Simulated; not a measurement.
```xyz
15
Lattice="4.1721 0.0000 0.0000 0.0000 4.1721 0.0000 0.0000 0.0000 12.3958" Properties=species:S:1:pos:R:3 pbc="T T T"
Sr     0.0000     0.0000     0.1625
O      2.0860     2.0860    -0.0547
Zr     2.0860     2.0860     2.1495
O      2.0860     0.0000     1.9429
O      0.0000     2.0860     1.9429
Sr     0.0000     0.0000     4.4377
O      2.0860     2.0860     4.1632
Zr     2.0860     2.0860     6.3298
O      2.0860     0.0000     6.1177
O      0.0000     2.0860     6.1177
K      0.0000     0.0000     8.3833
O      2.0860     2.0860     8.4386
Ta     2.0860     2.0860    10.4049
O      2.0860     0.0000    10.4692
O      0.0000     2.0860    10.4692
```

These are PBE (plane waves to 420 eV, PAW) values and carry that method's errors. No spin–orbit coupling; the runs are not spin-polarised. Its k-point mesh 9×9×3, Fermi–Dirac width 0.05 eV.

### Question
This cell holds two materials in layers. Name them. The in-plane lattice is that of one of the two: how far is the bulk of the other strained when held on it, in plane and along the normal?

### Answer
A (001) superlattice of 2 unit cells of SrZrO3 and 1 of KTaO3 (both in the cubic perovskite type), in-plane lattice that of SrZrO3; the cell holds Sr2O9Zr2K1Ta1 (SrZrO3 held in this type, which need not be the stable form; untilted, as the cell's symmetry holds it, where a distortion can lie lower; ending in P4mm with a mean c/a of 0.99, so no longer cubic).
- strain of bulk KTaO3 held on this lattice, in plane and along the normal = +3.66 %, then -1.21 %
